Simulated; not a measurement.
Starting geometry of a relaxation of a model of amorphous Si30N38O3, as a machine-learned potential (CHGNet) left it. It is a model cell: composition and starting density were chosen by hand, and all elements were melted together.

```
N38O3Si30
1.0
    9.30772     0.00000     0.00000
    0.00000     9.30772     0.00000
    0.00000     0.00000     9.30772
Si N O
30 38 3
Direct
  0.01145   0.55338   0.22878
  0.71937   0.14266   0.05475
  0.23190   0.91730   0.93757
  0.98187   0.32363   0.06889
  0.83896   0.56827   0.48237
  0.23739   0.36345   0.19180
  0.37719   0.56215   0.41724
  0.60605   0.36774   0.54553
  0.30277   0.64295   0.09241
  0.87310   0.76705   0.74797
  0.88996   0.88013   0.04007
  0.17973   0.78929   0.61155
  0.41113   0.10133   0.16120
  0.55999   0.88623   0.40692
  0.04931   0.80747   0.31362
  0.09520   0.53811   0.62024
  0.31680   0.29998   0.61687
  0.90759   0.25839   0.57069
  0.74233   0.61104   0.03134
  0.51754   0.55710   0.85098
  0.55701   0.84833   0.10875
  0.70576   0.02645   0.59558
  0.59497   0.66121   0.61644
  0.85608   0.05923   0.31693
  0.94461   0.07037   0.82782
  0.10149   0.07849   0.52836
  0.73159   0.38808   0.23091
  0.45798   0.89426   0.73023
  0.44131   0.14935   0.90757
  0.26039   0.39508   0.86750
  0.12016   0.90010   0.47064
  0.94969   0.92979   0.21505
  0.15979   0.34517   0.01190
  0.52998   0.73190   0.77199
  0.53035   0.95915   0.57522
  0.82280   0.95402   0.73137
  0.06302   0.37649   0.24822
  0.27306   0.88504   0.74638
  0.86518   0.48537   0.12105
  0.77805   0.20631   0.22101
  0.63994   0.48605   0.95978
  0.96974   0.15384   0.42586
  0.12565   0.68968   0.16894
  0.85425   0.72551   0.93425
  0.42427   0.38268   0.48658
  0.34316   0.51790   0.23297
  0.71971   0.22097   0.59585
  0.57584   0.48996   0.67888
  0.94672   0.44086   0.56495
  0.64622   0.70225   0.15595
  0.94566   0.65793   0.36372
  0.73666   0.96271   0.41998
  0.30708   0.07043   0.00860
  0.34274   0.54601   0.92855
  0.38307   0.27247   0.79144
  0.71409   0.95867   0.04519
  0.04269   0.70043   0.69864
  0.51036   0.69873   0.45021
  0.36862   0.80613   0.03702
  0.01952   0.15417   0.68401
  0.04068   0.94572   0.93232
  0.23045   0.62926   0.51738
  0.77574   0.68947   0.60621
  0.54145   0.19626   0.05550
  0.19087   0.40987   0.70076
  0.70920   0.45301   0.40318
  0.87684   0.20347   0.95546
  0.48429   0.95616   0.25138
  0.52693   0.02115   0.82913
  0.31909   0.21963   0.25173
  0.26005   0.15418   0.53529
```

Computed with PBE, scalar-relativistic without spin-orbit coupling (plane waves to 420 eV, PAW). Sampling: the zone centre alone; Fermi-Dirac width 0.02 eV; no spin polarisation. The cell may change its shape at fixed volume.

Neighbours within Si-Si 2.60 Å, Si-N 2.12 Å, Si-O 2.12 Å, N-N 1.70 Å, N-O 1.64 Å, O-O 1.58 Å count as bonded. Two cations that share two anions don't count as bonded, nor two that share one unless they lie closer than Si-Si 2.38 Å.

### Question
What does the relaxation do?

### Answer
The energy falls by 7 meV/atom in 8 steps, and the largest force component goes from 1.03 to 0.019 eV/Å. Self-consistency was reached. Stress components of up to 0.4 GPa stay. Mean coordination at one set of cut-offs (metal atoms count anions alone where O, N, F or Cl are present): Si 3.97 to 3.97, N 2.97 to 2.97, O 2.00 to 2.00. A later run seeded with moments lost them.

### Question
Which 6 atoms move most, and how (Å, apart from the cell's own change and a common shift)?

### Answer

```json
[
 {"atom": "N50", "dx": "0.04", "dy": "0.07", "dz": "0.03"},
 {"atom": "Si27", "dx": "0.05", "dy": "0.03", "dz": "0.05"},
 {"atom": "N40", "dx": "-0.06", "dy": "0.04", "dz": "0.03"},
 {"atom": "Si21", "dx": "0.05", "dy": "0.04", "dz": "-0.04"},
 {"atom": "N55", "dx": "0.05", "dy": "0.00", "dz": "-0.05"},
 {"atom": "N63", "dx": "-0.04", "dy": "0.06", "dz": "0.01"}
]
```
